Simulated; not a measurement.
# Cr2GaC: response to strain

Start from Cr₂GaC (space group P6_3/mmc, No. 194; non-magnetic; a cell from a computed database, its experimental status unchecked).

```xyz
8
Lattice="2.8316 0.0000 0.0000 -1.4158 2.4522 0.0000 0.0000 0.0000 12.3827" Properties=species:S:1:pos:R:3 pbc="T T T"
Cr     0.0000     1.6348     1.0524
Cr     1.4158     0.8174    11.3303
Cr     1.4158     0.8174     7.2437
Cr     0.0000     1.6348     5.1390
Ga     0.0000     1.6348     9.2870
Ga     1.4158     0.8174     3.0957
C      0.0000     0.0000     6.1913
C      0.0000     0.0000     0.0000
```

Cartesian axes are those of the cell as printed.

Strains are applied to the cell and any free atomic positions relax; under stress the whole cell relaxes.

All numbers come from PBEsol, scalar-relativistic without spin-orbit coupling.

Notes on the quantities. energy relative to the base: free energy F.

```csv
variant,volume per atom,energy relative to the base
base,10.75 Å³,0 meV/atom
isotropic strain −2.78 %,9.88 Å³,(withheld)
isotropic strain +2.85 %,11.69 Å³,+44 meV/atom
uniaxial strain ε_yy = −3.33 %,10.39 Å³,+14 meV/atom
"uniaxial stress, 1 GPa compression along z",10.73 Å³,+0.1 meV/atom
```

### Question
Complete the table.

### Answer

- isotropic strain −2.78 %, energy relative to the base: +53 meV/atom

Without a gap, meshes like the base's 19×19×4 leave anisotropic stresses uncertain by several tenths of a GPa, and small strain energies with them. Beyond what the load breaks, stability against distortions was not tested. Starting moments died away, wholly or in part, for the base; another magnetic solution may exist. The final runs are not spin-polarised. Cr2GaC has a high density of states at the Fermi level and may be magnetic at this level.
